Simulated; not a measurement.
Equilibrium volume per atom of TaS₂ (P6₃/mmc, No. 194): levels of theory against measurement

Reference value: 19.18 Å³/atom (measured, temperature not stated, copied from a table, unchecked, no zero-point or thermal correction; as tabulated in doi:10.1107/S0108270190000014).

Task: What do LDA, PBE, PBEsol, PBE-D3(BJ), PBE-D4 give, and how far is each from the reference?

Result: 
```json
[
 {"level (code)": "LDA", "value (Å³/atom)": "17.83", "difference (%)": "-7.0"},
 {"level (code)": "PBE", "value (Å³/atom)": "22.43", "difference (%)": "+16.9"},
 {"level (code)": "PBEsol", "value (Å³/atom)": "18.93", "difference (%)": "-1.3"},
 {"level (code)": "PBE-D3(BJ)", "value (Å³/atom)": "18.45", "difference (%)": "-3.8"},
 {"level (code)": "PBE-D4", "value (Å³/atom)": "18.96", "difference (%)": "-1.1"}
]
```

The reference's temperature isn't stated, so close values are not ranked against it. Off by 3.8 % or more (a bound picked here): LDA (-7.0 %), PBE (+16.9 %), PBE-D3(BJ) (-3.8 %). TaS₂ is layered, and PBE lacks the dispersion that holds the layers together, so its layers drift apart (c = 13.92 Å, against 11.74 Å with D3(BJ) and 11.98 Å with D4). This is behind its very large miss.

The reference has no zero-point or thermal correction, while the calculations are for a static lattice, so the differences are not the levels' errors alone. A static lattice is as a rule a little smaller than the measured one.  Density-functional levels without +SOC have no spin–orbit coupling. The program's density-functional and Hartree–Fock values are scalar-relativistic unless marked +SOC, with PAW data made under PBE.

Differences are worked out from the printed values.

The program is a first-principles code.
